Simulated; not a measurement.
## NiBi3: pressure 1.5 GPa

Start from NiBi₃ (space group Pnma, No. 62; a = 8.814 Å, b = 4.087 Å, c = 11.303 Å; non-magnetic; a cell from a computed database, its experimental status unchecked; made of chains).

The change: a hydrostatic pressure of 1.5 GPa.

Method: PBEsol (PAW; 420 eV plane waves; without spin-orbit coupling). Γ-centred 5×9×4 mesh, Fermi–Dirac width 0.05 eV.

| quantity | base | changed | shift |
|---|---|---|---|
| volume per atom | 25.45 Å³ | 24.72 Å³ | -0.725 Å³ |
| density | 11.19 g/cm³ | 11.51 g/cm³ | +0.328 g/cm³ |
| shortest interatomic distance | 2.608 Å | 2.601 Å | -0.007 Å |
| enthalpy H = E + PV relative to the base's energy | – | +0.23 eV/atom | – |
| band gap | zero | zero | – |

Load acts through the strain it causes; cell and atoms are relaxed under it. Whether these cells are dynamically stable was not tested. Starting moments died away, wholly or in part, for the base; another magnetic solution may exist. All final runs are without spin polarisation. No dispersion term is included in the PBEsol runs.
